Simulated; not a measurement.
A set of related cells and their work function (top / bottom face where they differ).

Cell A: a slab of Y5Si3 (P6₃/mcm) cut along (0001), 38 atoms, hexagonal cell of 8.45 Å (61.9 Å²), symmetry P-62m within 0.02 Å, 12.5 Å thick under 16 Å of vacuum, in-plane vectors held at the crystal's; planes from bottom to top: Y3Si3 | Y2 | Y3Si3 | Y2 | Y3Si3 | Y2 | Y3Si3 | Y2 | Y3Si3; all atoms within 0.5 Å of the crystal's sites, so no reconstruction; the host is a cell whose start was taken from, or built on, an entry of a structure database, and that this text hasn't matched to a measured one; spin state with PBE: no moments, k-point mesh 3×3×1.
```xyz
38
Lattice="8.4524 0.0000 0.0000 -4.2262 7.3200 0.0000 0.0000 0.0000 28.7614" Properties=species:S:1:pos:R:3 pbc="T T T"
Y      5.2714     5.5097    11.1856
Y      7.3351     1.9353     8.1394
Y      2.2347     0.0000     8.1394
Y      6.3620     0.0000    11.1856
Y      1.0452     1.8103    11.1856
Y      3.1089     5.3847     8.1394
Y      0.0000     4.8800     9.4766
Y      4.2262     2.4400     9.4766
Si     3.3325     0.0000    11.2054
Si     5.2517     0.0000     8.2530
Si     1.6003     2.7719     8.2530
Si     2.5600     4.4340    11.2054
Si     6.7862     2.8860    11.2054
Si    -2.6259     4.5481     8.2530
Y      5.2714     5.5097    17.5758
Y      7.4206     1.7872    14.3807
Y      2.0637     0.0000    14.3807
Y      6.3620     0.0000    17.5758
Y      1.0452     1.8103    17.5758
Y      3.1944     5.5328    14.3807
Y      0.0000     4.8800    15.9780
Y      4.2262     2.4400    15.9780
Y      4.2262     2.4400    12.7834
Y      0.0000     4.8800    12.7834
Si     3.3325     0.0000    17.5560
Si     5.1057     0.0000    14.3807
Si     1.6734     2.8983    14.3807
Si     2.5600     4.4340    17.5560
Si     6.7862     2.8860    17.5560
Si    -2.5529     4.4217    14.3807
Y      7.3351     1.9353    20.6220
Y      2.2347     0.0000    20.6220
Y      3.1089     5.3847    20.6220
Y      4.2262     2.4400    19.2847
Y      0.0000     4.8800    19.2847
Si     5.2518     0.0000    20.5083
Si     1.6003     2.7718    20.5083
Si    -2.6259     4.5482    20.5083
```

Cell B: a slab of Y5Si3 (P6₃/mcm) cut along (0001), 42 atoms, hexagonal cell of 8.45 Å (61.9 Å²), symmetry P-62m within 0.02 Å, 12.4 Å thick under 16 Å of vacuum, in-plane vectors held at the crystal's; planes from bottom to top: Y3Si3 | Y2 | H | Y3Si3 | Y2H | Y3Si3 | Y2H | Y3Si3 | H | Y2 | Y3Si3; added, foreign or displaced atoms, within the planes: two times H bound to 6 Y at 2.40–2.95 Å; two times H bound to 6 Y at 2.53–2.72 Å; the host is a cell whose start was taken from, or built on, an entry of a structure database, and that this text hasn't matched to a measured one; spin state with PBE: no moments, k-point mesh 3×3×1.
```yaml
crystal:
  lattice:
    - [8.45241, 0.00000, 0.00000]
    - [-4.22621, 7.32001, 0.00000]
    - [0.00000, 0.00000, 28.76138]
  atoms:
    - { symbol: Y, position: [0.00000, 0.75162, 0.39029] }
    - { symbol: Y, position: [0.00000, 0.26910, 0.28429] }
    - { symbol: Y, position: [0.26910, 0.00000, 0.28429] }
    - { symbol: Y, position: [0.75162, 0.00000, 0.39029] }
    - { symbol: Y, position: [0.24838, 0.24838, 0.39029] }
    - { symbol: Y, position: [0.73090, 0.73090, 0.28429] }
    - { symbol: Y, position: [0.33333, 0.66667, 0.33182] }
    - { symbol: Y, position: [0.66667, 0.33333, 0.33182] }
    - { symbol: Si, position: [0.39382, 0.00000, 0.39073] }
    - { symbol: Si, position: [0.62437, 0.00000, 0.28881] }
    - { symbol: Si, position: [0.37563, 0.37563, 0.28881] }
    - { symbol: Si, position: [0.60618, 0.60618, 0.39073] }
    - { symbol: Si, position: [0.00000, 0.39382, 0.39073] }
    - { symbol: Si, position: [0.00000, 0.62437, 0.28881] }
    - { symbol: Y, position: [0.00000, 0.75162, 0.60971] }
    - { symbol: Y, position: [0.00000, 0.24699, 0.50000] }
    - { symbol: Y, position: [0.24699, 0.00000, 0.50000] }
    - { symbol: Y, position: [0.75162, 0.00000, 0.60971] }
    - { symbol: Y, position: [0.24838, 0.24838, 0.60971] }
    - { symbol: Y, position: [0.75301, 0.75301, 0.50000] }
    - { symbol: Y, position: [0.33333, 0.66667, 0.55521] }
    - { symbol: Y, position: [0.66667, 0.33333, 0.55521] }
    - { symbol: Y, position: [0.66667, 0.33333, 0.44480] }
    - { symbol: Y, position: [0.33333, 0.66667, 0.44480] }
    - { symbol: Si, position: [0.39381, 0.00000, 0.60928] }
    - { symbol: Si, position: [0.60655, 0.00000, 0.50000] }
    - { symbol: Si, position: [0.39345, 0.39345, 0.50000] }
    - { symbol: Si, position: [0.60619, 0.60619, 0.60928] }
    - { symbol: Si, position: [0.00000, 0.39381, 0.60928] }
    - { symbol: Si, position: [0.00000, 0.60655, 0.50000] }
    - { symbol: Y, position: [0.00000, 0.26911, 0.71571] }
    - { symbol: Y, position: [0.26911, 0.00000, 0.71571] }
    - { symbol: Y, position: [0.73089, 0.73089, 0.71571] }
    - { symbol: Y, position: [0.66667, 0.33333, 0.66818] }
    - { symbol: Y, position: [0.33333, 0.66667, 0.66818] }
    - { symbol: Si, position: [0.62438, 0.00000, 0.71119] }
    - { symbol: Si, position: [0.37562, 0.37562, 0.71119] }
    - { symbol: Si, position: [0.00000, 0.62438, 0.71119] }
    - { symbol: H, position: [0.00000, 0.00000, 0.34966] }
    - { symbol: H, position: [0.00000, 0.00000, 0.45025] }
    - { symbol: H, position: [0.00000, 0.00000, 0.54973] }
    - { symbol: H, position: [0.00000, 0.00000, 0.65033] }
```

All numbers come from an electronic-structure code, plane waves with PAW, the program's default PAW set, cutoff 420 eV. The structures are at rest with PBE, within the held lattices. Neutral cells; Fermi-Dirac smearing of at most 0.05 eV in the solids, energies taken to zero width. Larger cells are relaxed from a start prepared with the learned potential CHGNet, on a coarser mesh till forces fall under 0.03 eV/Å, which some starts already meet. Cells are local rest points, mostly with their start's symmetry. No correction for cell size. The runs are scalar-relativistic, without spin-orbit coupling. A dispersion term ran beside these levels; it doesn't touch the electrons. Vacuum level less Fermi level; the slabs are metallic.

Q: What does PBE give for the work function (top / bottom face where they differ) of each cell (eV)?

A: 
```json
[
 {"cell": "A", "PBE": "3.59"},
 {"cell": "B", "PBE": "3.48"}
]
```

With PBE the top face's value of A exceeds that of B by 0.11 eV.
